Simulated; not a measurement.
Some atoms of an NVE trajectory of AlN (zinc blende; a metastable form), cell Al32N32, started from the crystal, held near 4 GPa [in the run: it stayed crystalline; mean temperature 313 K (target 300 K); density 3.24 g/cm³]; time step 1.0 fs, velocity Verlet. All values below come from PBE (plane waves, PAW). On the run's last frame a denser k-mesh moved the forces by 0.012 eV/Å rms, the static pressure by 0.13 GPa and the free energy by -15 meV/atom, which is about how far such values are converged.

```tsv
atom	mass (u)	x y z (Å)	v (Å/fs)	F (eV/Å)
Al23	26.982	1.94095 4.61255 2.26490	-0.001334 -0.001351 -0.001153	-0.1722 -1.4990 -0.0275
Al31	26.982	2.00777 4.55406 6.71278	0.001504 -0.000194 -0.001515	0.1287 1.3436 -0.0881
N44	14.007	7.45678 3.43470 7.81246	-0.002207 0.003438 -0.003762	0.5536 1.0079 -1.3174
N60	14.007	7.43412 7.84805 7.75312	-0.002830 0.004603 0.002039	-0.1767 0.9874 -0.0366
```

Give their positions one step later.

x' = x + vΔt + FΔt²/(2m), with 1 eV/(Å·u) = 0.0096485 Å/fs².
| atom | x' y' z' (Å) |
|---|---|
| Al23 | 1.93958 4.61093 2.26375 |
| Al31 | 2.00929 4.55411 6.71125 |
| N44 | 7.45476 3.43848 7.80825 |
| N60 | 7.43123 7.85299 7.75515 |
